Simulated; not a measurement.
An input (PBEsol, PAW, 420 eV (spin-orbit coupling left out)):

Input:
```yaml
crystal:
  lattice:
    - [4.7021018078, 0, 0]
    - [0, 4.7021018078, 0]
    - [0, 0, 4.7021018078]
  atoms:
    - { symbol: V, position: [0.5, 0.25, 0] }
    - { symbol: V, position: [0.5, 0.75, 0] }
    - { symbol: V, position: [0.25, 0, 0.5] }
    - { symbol: V, position: [0.75, 0, 0.5] }
    - { symbol: V, position: [0, 0.5, 0.25] }
    - { symbol: V, position: [0, 0.5, 0.75] }
    - { symbol: Ge, position: [0.5, 0.5, 0.5] }
    - { symbol: Ge, position: [0, 0, 0] }
basis: { ecutwfc: 420, ecutrho_ratio: 4, xc_grid: 2, fft_grid_basis: typed }
kpoints: { mp_grid: { grid: [10, 10, 10] } }
hamiltonian:
  xc: pbesol
  dispersion: none
  pseudopotentials: { kind: paw }
scf: { occupations: { method: fermi_dirac, width: 0.05 } }
relax: { f_tol: 0.01, max_steps: 60, cell: { stress_tol: 0.02, p_target: 0.7 } }
output: { forces: true, stress: true }
checkpoint: { write: state.ck, write_every: 1000 }
```

Question: Which symmetry and how many k-points will the program report, and about how many plane waves at Γ?

Answer: Space group Pm-3n (ITA 223) with 48 operations, k-points 56 of 1000, and 2007 plane waves at Γ.

Load acts through the strain it causes; cell and atoms are relaxed under it. Whether these cells are dynamically stable was not tested. The final runs are not spin-polarised. The cell was made from V3Ge in the A15 (Cr3Si type) structure (space group Pm-3n, No. 223) by this change: pressure 0.7 GPa.
